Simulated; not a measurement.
Levels about the gap of amorphous Ga28O42 (70 atoms in a cell of 910 Å³, 4.79 g/cm³; zone centre alone, so wide bands show as single levels with stretches between that a denser mesh fills), at the geometry that PBE relaxed, where it gives 0.1 GPa on a denser mesh. The participation number counts the atoms over which a state spreads; weights are charges in smoothed Voronoi cells. The levels come from a single point, so bond lengths are those of that geometry. Method of the levels: PBE, scalar-relativistic without spin-orbit coupling. Sampling: the zone centre alone; Fermi-Dirac width 0.02 eV; no spin polarisation. At PBE the levels at the filled edge of the gap are localised (band-tail or defect states).

A CHGNet melt-quench gave the starting glass, which DFT then relaxed. O atoms were pushed apart under 1.9 Å during the dynamics, to hinder bonds among them. The hot cell started wider than the set density and was brought back towards it in steps. It is the lowest in DFT energy of 2 quenches. It is a model cell: composition and starting density were chosen by hand, and all elements were melted together. No dispersion term was used. A short ab initio anneal came between quench and relaxation. Its density started from a set value of 4.73 and ended at 4.79 g/cm³. Cooling (nominally 350 K/ps over its main leg) ran many orders faster than in experiment, which tends to leave more defects and strain. A cell of this size samples the disorder only roughly. Volume and shape were free in the relaxation.

```json
[
 {"E - E(highest filled), eV": "-0.32", "filling": "filled", "participation number": "12.9", "largest on": "O, 3 neighbours", "weight O": "0.95", "weight Ga": "0.05"},
 {"E - E(highest filled), eV": "-0.29", "filling": "filled", "participation number": "16.4", "largest on": "O, 3 neighbours", "weight O": "0.95", "weight Ga": "0.05"},
 {"E - E(highest filled), eV": "-0.25", "filling": "filled", "participation number": "9.2", "largest on": "O, 2 neighbours", "weight O": "0.95", "weight Ga": "0.05"},
 {"E - E(highest filled), eV": "-0.21", "filling": "filled", "participation number": "19.8", "largest on": "O, 3 neighbours", "weight O": "0.95", "weight Ga": "0.05"},
 {"E - E(highest filled), eV": "-0.14", "filling": "filled", "participation number": "10.0", "largest on": "O, 3 neighbours", "weight O": "0.95", "weight Ga": "0.05"},
 {"E - E(highest filled), eV": "-0.12", "filling": "filled", "participation number": "8.2", "largest on": "O, 2 neighbours", "weight O": "0.95", "weight Ga": "0.05"},
 {"E - E(highest filled), eV": "0.00", "filling": "filled", "participation number": "6.0", "largest on": "O, 2 neighbours", "weight O": "0.95", "weight Ga": "0.05"},
 {"E - E(highest filled), eV": "1.74", "filling": "empty", "participation number": "64.8", "largest on": "Ga, 4 neighbours", "weight O": "0.54", "weight Ga": "0.46"},
 {"E - E(highest filled), eV": "4.08", "filling": "empty", "participation number": "37.3", "largest on": "Ga, 4 neighbours", "weight O": "0.57", "weight Ga": "0.43"},
 {"E - E(highest filled), eV": "4.26", "filling": "empty", "participation number": "40.8", "largest on": "Ga, 4 neighbours", "weight O": "0.59", "weight Ga": "0.41"},
 {"E - E(highest filled), eV": "4.30", "filling": "empty", "participation number": "36.5", "largest on": "Ga, 4 neighbours", "weight O": "0.57", "weight Ga": "0.43"},
 {"E - E(highest filled), eV": "4.46", "filling": "empty", "participation number": "40.7", "largest on": "Ga, 4 neighbours", "weight O": "0.57", "weight Ga": "0.43"},
 {"E - E(highest filled), eV": "4.53", "filling": "empty", "participation number": "44.1", "largest on": "Ga, 4 neighbours", "weight O": "0.59", "weight Ga": "0.41"},
 {"E - E(highest filled), eV": "4.74", "filling": "empty", "participation number": "43.5", "largest on": "Ga, 5 neighbours", "weight O": "0.56", "weight Ga": "0.44"}
]
```

Most localised among these is the filled level at +0.00 eV, on a O atom, which has 2 neighbours (Ga 1.80 Å, Ga 1.81 Å).
